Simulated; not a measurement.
Band-edge transport in semiconductors and insulators: GaP (F-43m) under several functionals (unnamed code with spin-orbit coupling). The PBE cell:

```cif
data_GaP
_chemical_formula_sum 'Ga1 P1'
_space_group_name_H-M_alt 'P 1'
_space_group_IT_number 1
_cell_length_a 3.89370
_cell_length_b 3.89370
_cell_length_c 3.89370
_cell_angle_alpha 60.000
_cell_angle_beta 60.000
_cell_angle_gamma 60.000
loop_
_space_group_symop_operation_xyz
  'x, y, z'
loop_
_atom_site_label
_atom_site_type_symbol
_atom_site_fract_x
_atom_site_fract_y
_atom_site_fract_z
_atom_site_occupancy
Ga1 Ga 0.00000 0.00000 0.00000 1
P1 P 0.25000 0.25000 0.25000 1
```

| Functional | cell relaxed with | volume (Å³/atom) | band gap | electron conductivity mass | hole conductivity mass | Seebeck coefficient, n-type 1e19 cm⁻³ |
|---|---|---|---|---|---|---|
| PBE | PBE | 20.87 | 1.55 eV | 0.21 mₑ | 0.51 mₑ | -311 μV/K |
| PBEsol | PBEsol | 20.11 | 1.43 eV | 0.35 mₑ | 0.48 mₑ | -332 μV/K |
| r2SCAN | r2SCAN | 20.25 | … | … | … | … |

Q: Given the cheaper levels, estimate the r2SCAN row.

A: 
- r2SCAN, band gap: 1.82 eV
- r2SCAN, electron conductivity mass: 0.34 mₑ
- r2SCAN, hole conductivity mass: 0.48 mₑ
- r2SCAN, Seebeck coefficient, n-type 1e19 cm⁻³: -328 μV/K

For the band gap, PBE gives 1.55 eV and r2SCAN 1.82 eV: PBE lies 15 % below.

The PBE and r2SCAN rows stand on cells whose volumes differ by 3.1 %, so the difference holds the effect of the cell as well as that of the functional.

Masses are for dilute carriers at 300 K, harmonic means over directions unless an axis is named. Seebeck coefficients are for the stated density at 300 K, with one relaxation time for all states and whether or not that doping can be reached.
